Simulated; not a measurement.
**Several settings converged on a (001) slab of Be (cut from a parent of space group no. 194; 6 atoms in the cell)**

```
CELL_PARAMETERS angstrom
      2.27855     0.00000     0.00000
     -1.13928     1.97328     0.00000
      0.00000     0.00000    22.90520
ATOMIC_POSITIONS crystal
  Be 0.66667 0.33333 0.30561
  Be 0.33333 0.66667 0.38336
  Be 0.66667 0.33333 0.46112
  Be 0.33333 0.66667 0.53888
  Be 0.66667 0.33333 0.61664
  Be 0.33333 0.66667 0.69439
```

Base method: PBE (plane waves, PAW).

Base settings: basis.ecutwfc = 30.9 Ry; kpoints.mp_grid.grid = 15 15 1; hamiltonian.xc = pbe; hamiltonian.pseudopotentials = {kind: paw} (the program's default PAW files); scf.occupations.method = fermi_dirac; scf.occupations.width = 0.0073 Ry.

The count of work is k-points × plane waves × bands × iterations; it is no time. 

**The vacuum**

The mesh stays at the base's, so the ladder's end is converged at best in this setting alone.

Only quantities that move along the ladder and can be compared are tabulated.

| vacuum between outermost atoms (Å) | free energy less the last step's (meV/atom) | largest difference of a force vector from the last step's (eV/Å) | count of work / last |
|---|---|---|---|
| 3.0 | -9.58 | 0.203 | 0.30 |
| 4.0 | 1.95 | 0.016 | 0.38 |
| 5.0 | 0.28 | 0.002 | 0.30 |
| 6.0 | -0.16 | 0.001 | 0.33 |
| 7.0 | -0.10 | 0.001 | 0.35 |
| 8.0 | -0.04 | 0.000 | 0.37 |
| 10.0 | 0.00 | 0.000 | 0.42 |
| 12.0 | 0.00 | 0.000 | 0.46 |
| 14.0 | 0.00 | 0.000 | 0.50 |
| 17.0 | 0.00 | 0.000 | 0.57 |
| 20.0 | 0.00 | 0.000 | 0.75 |
| 25.0 | 0.00 | 0.000 | 0.87 |
| 30.0 | 0.00 | 0.000 | 1.0 |

Smallest vacuum between outermost atoms (Å) that holds the free energy within 0.5 meV/atom of the last step, with all finer ones: 5.0, at 0.30 of the last step's count of work; the step before is off by 1.9 meV/atom.

Smallest vacuum between outermost atoms (Å) that holds the forces within 0.005 eV/Å of the last step, with all finer ones: 5.0, at 0.30 of the last step's count of work; the step before is off by 0.016 eV/Å.

**The depth of the slab**

On a (001) slab of Be (cut from a parent of space group no. 194; 2 atoms in the cell), and deeper slabs.

Surface energy = (E_slab − N e_bulk)/2A, with e_bulk from the bulk crystal on its finest mesh (1020 k-points); errors per atom of slab and bulk, whose meshes differ, grow with N.

The mesh stays at the base's, so the ladder's end is converged at best in this setting alone.

Only quantities that move along the ladder and can be compared are tabulated.

| atoms | unrelaxed surface energy (J/m²) | count of work / last |
|---|---|---|
| 2 | 1.710 | 0.062 |
| 4 | 1.811 | 0.10 |
| 6 | 1.784 | 0.18 |
| 8 | 1.760 | 0.28 |
| 10 | 1.754 | 0.39 |
| 12 | 1.752 | 0.62 |
| 14 | 1.747 | 0.80 |
| 16 | 1.742 | 1.0 |

State of the unrelaxed surface energy at the end of the ladder: still drifting one way, by 0.010 J/m² over the last two steps, so the last step is no safe reference.

On the base run: the starting cell has typed, rounded lattice constants, without a prior relaxation at this level. The slab is cut from that crystal, and its faces are unrelaxed. Its lattice was rescaled by up to half a per cent.

Keys are those of the program.
